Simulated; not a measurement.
Consider this model of hydrogenated amorphous carbon (C$_{60}$H$_{16}$).

```xyz
76
Lattice="8.5148 0.0000 0.0000 0.0000 8.5148 0.0000 0.0000 0.0000 8.5148" Properties=species:S:1:pos:R:3 pbc="T T T"
C      7.5222     5.4463     3.9574
C      3.2114     7.4755     1.0192
C      1.3839     3.0687     5.2784
C      7.7384     0.5089     3.2470
C      5.1425     6.1312     4.5722
C      5.3826     5.3627     5.7365
C      0.2706     8.3080     5.3670
C      3.6936     1.5386     4.7278
C      2.3570     2.7916     6.3943
C      4.0642     1.3633     1.2742
C      5.0452     5.6067     1.3973
C      6.3871     3.7779     7.1148
C      0.2515     5.7911     3.1998
C      6.7827     0.0000     2.1315
C      7.5959     7.0910     0.1905
C      2.1952     7.8820     0.1642
C      4.4997     1.3809     7.0004
C      2.7789     1.9752     1.6016
C      6.8810     1.1593     1.1917
C      7.7196     2.0341     3.0255
C      2.7941     7.2663     5.1654
C      3.0084     5.2643     0.0910
C      5.9592     6.4845     2.2001
C      4.6468     5.2672     6.9689
C      4.8559     0.6642     4.3103
C      6.6763     0.4783     7.4242
C      6.0475     0.9913     0.0517
C      5.3940     7.8899     2.3410
C      0.9040     3.3099     1.9602
C      7.5557     0.1546     4.6834
C      2.5038     4.0248     0.1755
C      3.4231     5.8086     7.2616
C      0.4015     7.9598     6.7842
C      5.3813     4.3233     7.8748
C      6.5144     4.5092     5.8903
C      6.8045     2.4008     1.9920
C      2.1916     3.1753     1.3501
C      3.5375     1.9390     6.1736
C      4.7406     1.3818     8.4362
C      6.3545     3.6707     1.7218
C      0.4891     2.6007     3.0826
C      4.4014     8.1600     3.3570
C      4.0613     8.4184     1.8092
C      5.7912     0.8040     6.4009
C      3.6021     6.0250     1.2036
C      6.0786     0.5208     5.0657
C      2.2437     1.0465     4.3931
C      1.9337     3.5710     7.4284
C      1.7521     8.3321     4.7877
C      3.9807     7.0533     4.3401
C      5.5225     4.4137     0.8105
C      7.6777     4.5987     5.0937
C      0.6889     4.3093     7.0923
C      0.3957     4.0215     5.6624
C      2.6195     6.7612     6.5167
C      1.6520     7.4242     7.3539
C      6.2481     6.0240     3.6280
C      7.8092     8.0987     7.6329
C      7.0834     7.2260     1.4308
C      1.3879     2.2170     4.1915
H      7.0446     2.9824     7.4337
H      1.8660     0.4023     0.3256
H      4.7740     1.8968     1.9390
H      0.4747     6.8609     3.2954
H      3.1297     5.6881     2.1577
H      0.2085     5.5917     2.1282
H      0.1303     3.7582     1.3427
H      7.6818     6.0719     8.3196
H      0.2187     0.1581     2.9246
H      1.1052     5.2598     3.6289
H      0.8136     5.3910     7.2851
H      7.9276     1.1417     0.8204
H      2.2105     1.3325     2.2654
H      8.4060     4.0280     7.8008
H      6.5169     4.2630     2.6141
H      3.8213     2.4587     4.1235
```

Method: PBE-D3(BJ), scalar-relativistic without spin-orbit coupling (plane waves to 420 eV, PAW).

The cell was made by melting and quenching with the CHGNet potential and then relaxed with DFT. The hot cell started wider than the set density and was brought back towards it in steps. It is the lowest in DFT energy of 2 quenches. It is a model cell: composition and starting density were chosen by hand, and all elements were melted together. The geometry includes D3(BJ) dispersion. A short ab initio anneal came between quench and relaxation. Its density started from a set value of 2.09 and ended at 1.98 g/cm³. The simulated quench (nominally 320 K/ps over its main leg) is rapid and tends to freeze in more defects than a deposited or slowly cooled glass has. A cell of this size samples the disorder only roughly. The volume was free in the relaxation, at fixed shape. Stress components on the final sampling reach 6.3 GPa. On a 2×2×2 Γ-centred mesh force components of up to 0.19 eV/Å stay, since the relaxation ran on one k-point at (1/4, 1/4, 1/4).

Neighbours within C-C 1.76 Å, C-H 1.30 Å, H-H 0.90 Å count as bonded.

Task: Give the coordination numbers, mean bond lengths and angles.

Result: 
```json
{
  "Mean coordination of C": "3.20 (48 with 3, 12 with 4)",
  "Mean coordination of H": "1.00 (16 with 1)",
  "Mean C-C bond": "1.463 Å (spread 0.059 Å, 88 counted)",
  "Mean C-H bond": "1.098 Å (spread 0.011 Å, 16 counted)",
  "Bond angle at C": "mean 115.9°, spread 12.0°"
}
```

Task: Which atoms depart from the most common coordination of their element?

Result: C4 has 4 (H69 1.10 Å, C30 1.49 Å, C20 1.54 Å, C14 1.55 Å); C8 has 4 (H76 1.11 Å, C38 1.51 Å, C25 1.51 Å, C47 1.57 Å); C10 has 4 (H63 1.11 Å, C18 1.46 Å, C39 1.51 Å, C43 1.55 Å); C13 has 4 (H66 1.09 Å, H70 1.09 Å, H64 1.10 Å, C1 1.50 Å); C14 has 4 (C19 1.50 Å, C59 1.50 Å, C28 1.54 Å, C4 1.55 Å); C19 has 4 (H72 1.11 Å, C27 1.42 Å, C36 1.48 Å, C14 1.50 Å); C23 has 4 (C11 1.50 Å, C28 1.52 Å, C57 1.53 Å, C59 1.55 Å); C28 has 4 (C42 1.45 Å, C23 1.52 Å, C43 1.53 Å, C14 1.54 Å); C42 has 4 (C28 1.45 Å, C25 1.47 Å, C50 1.54 Å, C43 1.61 Å); C43 has 4 (C2 1.50 Å, C28 1.53 Å, C10 1.55 Å, C42 1.61 Å); C45 has 4 (H65 1.12 Å, C22 1.47 Å, C2 1.51 Å, C11 1.51 Å); C53 has 4 (H74 1.10 Å, H71 1.11 Å, C48 1.49 Å, C54 1.49 Å).
